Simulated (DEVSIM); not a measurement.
Device: Schottky contact on p-type InP, at 300 K.

```csv
layer (left to right),material,thickness (μm),Na (cm⁻³),τn (s),τp (s)
1,InP,12.0,7.6e15,4.2e-9,4.2e-9
2,InP,15.0,2.5e18,4.2e-9,4.2e-9
```

Left contact: Schottky, work function 5.114 eV, emission velocity 8.5e6 cm/s. Right contact: ohmic. Voltage is applied to the left contact. Recombination: SRH at mid-gap, radiative, Auger. Mobility is μmin + (μ − μmin)/(1 + (N/Nref)^α).

This is a model device: material constants are rounded textbook-type values typed into the input, and sizes, dopings and lifetimes were drawn at random. Values at 300 K; Nc and Nv go as T^1.5, mobilities as T to minus their exponent, the gap by Varshni's rule with the affinity fixed.

| parameter | InP |
|---|---|
| gap (eV) | 1.344 |
| affinity (eV) | 4.38 |
| permittivity | 12.5 |
| Nc (cm⁻³) | 5.7e17 |
| Nv (cm⁻³) | 1.1e19 |
| μn (cm²/Vs) | 5200 |
| μp (cm²/Vs) | 170 |
| μn,min | 400 |
| μp,min | 10 |
| Nref,n | 3e17 |
| Nref,p | 4.9e17 |
| αn | 0.47 |
| αp | 0.62 |
| T exponent of μn | 2 |
| T exponent of μp | 2 |
| B (cm³/s) | 1.2e-10 |
| Cn (cm⁶/s) | 9e-31 |
| Cp (cm⁶/s) | 9e-31 |
| Varshni α (eV/K) | 0.000363 |
| Varshni β (K) | 162 |

Simulated with DEVSIM: 1D drift-diffusion, Boltzmann statistics, complete ionisation; no tunnelling, impact ionisation, image-force lowering or self-heating. Metal contacts follow the ideal Schottky-Mott rule: no Fermi-level pinning, no interface dipoles.

Base results: dark forward voltage at 100 A/cm² (V) 0.976; potential step across the device at zero bias (V) 0.572.

Q: What follows from this one change: temperature 300 → 450 K?

A: dark forward voltage at 100 A/cm² 0.976 → 1.565 V; potential step across the device at zero bias 0.572 → 0.480 V.

Q: What follows from this one change: thickness of layer 2 15 → 26 μm?

A: dark forward voltage at 100 A/cm² 0.976 → 0.981 V; potential step across the device at zero bias little changed (0.572 V).

Q: What follows from this one change: thickness of layer 1 12 → 7.2 μm?

A: dark forward voltage at 100 A/cm² 0.976 → 0.728 V; potential step across the device at zero bias little changed (0.572 V).

Q: What follows from this one change: doping Na of layer 1 7.6e+15 → 2.3e+17 cm^-3?

A: dark forward voltage at 100 A/cm² 0.976 → 0.355 V; potential step across the device at zero bias little changed (0.572 V).

Q: What follows from this one change: constant mobility in place of the doping-dependent one?

A: dark forward voltage at 100 A/cm² 0.976 → 0.928 V; potential step across the device at zero bias little changed (0.572 V).
